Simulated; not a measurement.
Start from SrO in the rock salt structure (space group Fm-3m, No. 225; a = 5.1949 Å). Axes: x, y, z lie along the cube axes.

Structures relaxed with the program, PBE, PAW, cutoff 420 eV, scalar-relativistic without spin-orbit coupling.

Base:

Simulated powder pattern, Mo Kα, λ = 0.71073 Å (kinematic, ideal powder, no thermal factors, no anomalous dispersion; the 10 strongest lines at most, above 2 %, up to 2θ = 40°):

```
2θ (°)  I/Imax (%)    hkl
------  ----------  -----
13.61           88  (111)
15.73          100  (200)
22.31           74  (220)
26.23           48  (311)
27.42           26  (222)
31.76           12  (400)
34.70           21  (331)
35.63           33  (420)
39.16           24  (422)
```

The change: tensile biaxial strain of 2.50 % in the plane normal to [111], as in epitaxy on a mismatched substrate; the out-of-plane cell vector and the atoms relax.

Predict the new powder pattern.


Simulated powder pattern, Mo Kα, λ = 0.71073 Å (kinematic, ideal powder, no thermal factors, no anomalous dispersion; the 10 strongest lines at most, above 2 %, up to 2θ = 40°):

```
2θ (°)  I/Imax (%)       hkl
------  ----------  --------
13.34           67  (1 1 -1)
13.82           21     (111)
15.56          100     (200)
21.76           39  (2 0 -2)
22.37           36     (220)
25.61           13  (1 1 -3)
25.87           24  (3 1 -1)
26.86           20  (2 2 -2)
34.83           17  (4 0 -2)
35.62           16     (420)
```

The indices refer to the base's conventional cell; one index is shown for lines that coincide. The space group is now R-3m (No. 166).

Stability against distortions was not tested.
